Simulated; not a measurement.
Functionals compared on H2O on the 1x1 (0001) surface of hcp Co, ferromagnetic, one in a 2x2 cell, started at the site 'bridge Co-Co (span 2.5 Å)', in the program (plane waves, PAW). The structure was relaxed with PBE; the other rows are single points on it, each with its references at the same level. Cutoff 420 eV.

Slab: 19 atoms, 6.0 Å thick at the start under the adsorbate (thin: gaps and levels are the slab's own); k 7x7x1, smearing 0.1 eV, dipole-corrected; 8 atoms held, the rest relaxed; no symmetry held; spin-polarised, no spin-orbit, no U, no dispersion correction. At the end it has left the bridge and sits on top of one Co atom, with O 2.33 Å from it. In PBE it is, or lies within 0.03 eV of, the lowest of the starts that converged. These notes are the PBE run's. Adsorption energies are against H2O(g). A negative adsorption energy means that the adsorbate is more stable on the surface than in its reference.

```json
[
 {"functional": "PBE", "adsorption energy (eV)": "-0.22", "work function of the top face (eV)": "3.99", "change of the work function (eV)": "-0.99", "magnetic moment of the cell (μB)": "26.74", "rough cost of the single point": "–"},
 {"functional": "RPBE", "adsorption energy (eV)": "-0.01", "work function of the top face (eV)": "3.86", "change of the work function (eV)": "-0.95", "magnetic moment of the cell (μB)": "26.93", "rough cost of the single point": "around 13 core-minutes (rough)"}
]
```

The program is a first-principles code.
